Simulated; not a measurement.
The reference is HgI₂ in the 2H-MoS2 type structure (space group P6_3/mmc, No. 194; a = 4.0712 Å, c = 13.5592 Å; a hypothetical phase, not in the database extracts checked; layered, stacked along the Cartesian z axis).

It is then changed as follows: the layers are restacked (two layers a cell, second shifted by a/√3 one way, start P-6m2; a/√3 is a third of the long diagonal of a hexagonal layer's cell, and shifts in brackets are in units of the in-plane vectors) and relaxed.

Levels (PAW, earlier PAW set): PBEsol-D3(BJ) (420 eV, no SOC); HSE06 (420 eV, spin-orbit coupling left out).

The geometry is relaxed with PBEsol-D3(BJ).

```
Property                  Value
----------------------  -------
PBEsol-D3(BJ) band gap  0.27 eV
```

Q: How does going to HSE06 change the band gap?

A: The band gap increases by 0.76 eV to 1.03 eV.

Single points use the geometry relaxed with PBEsol-D3(BJ). The hybrid gap comes from the SCF mesh plus the semilocal run's edge points and a few special points and is an upper bound. With Hg and I present, leaving out spin-orbit coupling can change the band edges. Stability against distortions was not tested. All final runs are without spin polarisation. A zero or small gap of HgI2 can be the functional's error rather than a property of the material.
